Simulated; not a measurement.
# MgTe: response to strain

Base system: MgTe in the wurtzite structure (space group P6_3mc, No. 186; a = 4.561 Å, c = 7.412 Å).

Strains are applied to the cell and any free atomic positions relax.

Level of theory: PBEsol, no spin-orbit coupling.

| case | electron mass | band gap | width of the top valence band |
|---|---|---|---|
| base | 0.15 mₑ along c, 0.17 mₑ across (at Γ) | 2.39 eV | 1.40 eV |
| isotropic strain −3.00 % | 0.16 mₑ along c, 0.18 mₑ across (at Γ) | 2.81 eV | 1.61 eV |
| isotropic strain −2.40 % | 0.16 mₑ along c, 0.18 mₑ across (at Γ) | 2.72 eV | 1.56 eV |
| isotropic strain −1.80 % | 0.16 mₑ along c, 0.18 mₑ across (at Γ) | ___ | ___ |
| isotropic strain −1.20 % | 0.16 mₑ along c, 0.17 mₑ across (at Γ) | 2.55 eV | 1.48 eV |
| isotropic strain −0.60 % | 0.16 mₑ along c, 0.17 mₑ across (at Γ) | 2.47 eV | 1.44 eV |

Task: Some entries are withheld; estimate them.

Result: 
- isotropic strain −1.80 %, band gap: 2.63 eV
- isotropic strain −1.80 %, width of the top valence band: 1.52 eV

With Te present, leaving out spin-orbit coupling can change the band edges. Effective masses come from finite differences of ±0.01 Å⁻¹. No phonon test of stability was made.
